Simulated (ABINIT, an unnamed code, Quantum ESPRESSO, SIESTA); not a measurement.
## One structure in several programs: Hf2HC (R-3m, 4 atoms in the cell)

Self-consistent single point, at a second geometry (lattice scaled by 0.98). First geometry:

```yaml
crystal:
  lattice:
    - [1.64565, 0.95011, 5.17841]
    - [-1.64565, 0.95011, 5.17841]
    - [0.00000, -1.90023, 5.17841]
  atoms:
    - { symbol: Hf, position: [0.75545, 0.75545, 0.75545] }
    - { symbol: Hf, position: [0.24455, 0.24455, 0.24455] }
    - { symbol: H, position: [0.00000, 0.00000, 0.00000] }
    - { symbol: C, position: [0.50000, 0.50000, 0.50000] }
```

Shared settings, as the unnamed code writes them: kpoints.mp_grid.grid = 11 11 11; scf.occupations.method = gaussian; scf.occupations.width = 0.1 eV. Potentials and cutoffs stand in the table.

```csv
code,model,ΔF from the first geometry (meV/atom),pressure (GPa),largest force (eV/Å),cutoff
SIESTA,"GGA PBEsol, numerical atomic orbitals DZP, PseudoDojo PBEsol standard norm-conserving potentials (rewritten from UPF to PSML)",10.5,9.31,0.828,grid 300 Ry
unnamed code,"PBEsol, PAW files made with PBE",14.9,9.89,0.631,420 eV
Quantum ESPRESSO,"PBEsol, GBRV 1.5 ultrasoft (PBESOL) pseudopotentials",17.1,9.85,0.629,40 Ry
ABINIT,"PBEsol, norm-conserving pseudopotentials (PseudoDojo nc-sr-04 PBEsol standard)",16.1,10.38,0.597,1116 eV
```

For Quantum ESPRESSO (by 0.8 GPa) the energy change implies a higher mean pressure, against the two pressures, than for the other programs: a sign of finite-basis (Pulay) stress.

On the unnamed code's run: spin-orbit coupling is off.

The spread over the programs that give each value: ΔF from the first geometry within 6.6 meV/atom; pressure within 1.07 GPa; largest force within 0.231 eV/Å.

SIESTA uses small atom-centred bases, whose incompleteness enters pressures, forces and empty levels differently from a plane-wave cutoff. The unnamed code's pressure is given at a fixed set of plane waves, as the other plane-wave codes print theirs; with its correction for the finite basis it is 10.07 GPa. In the force vectors, SIESTA (by 0.198) lies more than 0.08 eV/Å from the median of the plane-wave programs.

The starting cell comes from a database of computed structures (which also holds hypothetical and non-ambient phases and stackings), without a prior relaxation at this level. For this run, on top of that: lattice scaled by 0.98.

Keys are those of the unnamed code.
